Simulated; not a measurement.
Subject: the energy of configuration A over configuration B. The value is E(A) − E(B).

Cell A: a slab of composition Cr4I12, 16 atoms, hexagonal cell of 6.57 Å (37.4 Å²), symmetry P-3 within 0.02 Å, 9.8 Å thick under 16 Å of vacuum, in-plane vectors held at the given values, so it may be strained; planes from bottom to top: (I3 | Cr2 | I3) × 2, in two parts with no bond between them, 3.5 Å apart at the widest; a model cell; spin state with PBE: parallel moments, net moment 12.0 μB a cell, k-point mesh 5×5×1.
```
CELL_PARAMETERS angstrom
      6.57065     0.00000     0.00000
     -3.28532     5.69035     0.00000
      0.00000     0.00000    25.79059
ATOMIC_POSITIONS crystal
  Cr 0.00000 0.00000 0.37127
  Cr 0.33333 0.66667 0.37103
  I  0.66706 0.67578 0.30907
  I  0.32422 0.99127 0.30907
  I  0.00873 0.33294 0.30907
  I  0.66603 0.99196 0.43290
  I  0.00804 0.67407 0.43290
  I  0.32593 0.33397 0.43290
  Cr 0.66667 0.33333 0.62897
  Cr 0.00000 0.00000 0.62873
  I  0.33397 0.00804 0.56710
  I  0.99196 0.32593 0.56710
  I  0.67407 0.66603 0.56710
  I  0.33294 0.32422 0.69093
  I  0.67578 0.00873 0.69093
  I  0.99127 0.66706 0.69093
```

Cell B: a slab of composition Cr4I12, 16 atoms, hexagonal cell of 6.57 Å (37.4 Å²), symmetry C2/m within 0.02 Å, 10.4 Å thick under 15 Å of vacuum, in-plane vectors held at the given values, so it may be strained; planes from bottom to top: (I3 | Cr2 | I3) × 2, in two parts with no bond between them, 4.0 Å apart at the widest; a model cell; spin state with PBE: parallel moments, net moment 12.0 μB a cell, k-point mesh 5×5×1.
```xyz
16
Lattice="6.5706 0.0000 0.0000 -3.2853 5.6903 0.0000 0.0000 0.0000 25.7906" Properties=species:S:1:pos:R:3 pbc="T T T"
Cr     0.0226     0.0011     9.2980
Cr     0.0226     3.7925     9.2980
I      2.1815     3.8487     7.6961
I      2.1815    -0.0552     7.6961
I      5.5619     1.8968     7.6951
I      4.4351    -0.0531    10.8973
I      4.4351     3.8467    10.8973
I      1.0559     1.8968    10.9011
Cr     2.1676     0.0011    16.4926
Cr     2.1676     3.7925    16.4926
I     -2.2449     3.8467    14.8933
I      4.3258    -0.0531    14.8933
I      1.1344     1.8968    14.8895
I      0.0087    -0.0552    18.0945
I      0.0087     3.8487    18.0945
I      3.1989     1.8968    18.0955
```

Plane-wave PAW calculations with the program, its default PAW set, cutoff 420 eV, 500 eV for r2SCAN. The structures are at rest with PBE+D3(BJ), within the held lattices; other levels are single points on them. HSE06 runs on coarser k-point meshes, mended by the PBE difference between the two meshes. Neutral cells; Fermi-Dirac smearing of at most 0.05 eV in the solids, energies taken to zero width. The lattices are those relaxed with PBE+D3(BJ) or held as stated, so at other levels the solids can be strained, which adds to the spread. A dispersion term (D3(BJ), or D4 for r2SCAN) was computed beside these levels and is taken off wherever the name lacks it. No zero-point or thermal terms. The structures are the rest points that the relaxations reached, not proven lowest. Spin-orbit coupling is left out. The d electrons get no Hubbard U. No search over spin orders was made beyond those shown. Values are for these cell sizes. Cell A has symmetry P-3 within 0.02 Å and got no random move, so less symmetric positions, which may lie lower, weren't tried. Cell B has symmetry C2/m within 0.02 Å and got no random move, so less symmetric positions, which may lie lower, weren't tried.

Levels: PBE, PBE+D3(BJ), LDA, r2SCAN, r2SCAN+D4, HSE06.

### Question
Which lies lower at each level?

### Answer
too close to call: PBE (0.04), HSE06 (0.03); A: PBE+D3(BJ) (-0.19), LDA (-0.17), r2SCAN (-0.06), r2SCAN+D4 (-0.14) (values in eV; within 0.05 eV of zero counts as too close to call). The levels shown span 0.23 eV, from PBE+D3(BJ) (-0.19) to PBE (0.04).
